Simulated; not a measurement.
## 3 layers of CaF2-ML, started at antiparallel, no shift (facing F atop F, which symmetry holds and which is mostly a maximum against sliding; CaF2-ML a predicted or substrate-bound sheet, here free)

The numbers are results of PBE+D3(BJ) (plane waves to 420 eV, PAW), not measurements. No spin–orbit coupling; PBE gaps are too small against experiment. Its k-point mesh 9×9×1, Fermi–Dirac width 0.01 eV. A dipole correction is on.

- gap between facing atomic planes: 3.19, 3.19 Å
- step of the vacuum level across the stack (top less bottom): 0.00 eV
- PBE gap over the mesh and listed points off it: 6.65 eV, indirect (lowest direct gap 6.76 eV)
- valence and conduction edges under the vacuum level of the lower face: 8.74 and 2.09 eV

```xyz
9
Lattice="3.5918 0.0000 0.0000 -1.7959 3.1106 0.0000 0.0000 0.0000 29.9000" Properties=species:S:1:pos:R:3 pbc="T T T"
F      1.7959     1.0369     8.8835
Ca     0.0000     0.0000     9.8461
F      0.0000     2.0737    10.8044
F      0.0000     2.0737    13.9922
Ca     0.0000     0.0000    14.9500
F      1.7959     1.0369    15.9078
F      1.7959     1.0369    19.0957
Ca     0.0000     0.0000    20.0540
F      0.0000     2.0737    21.0165
```
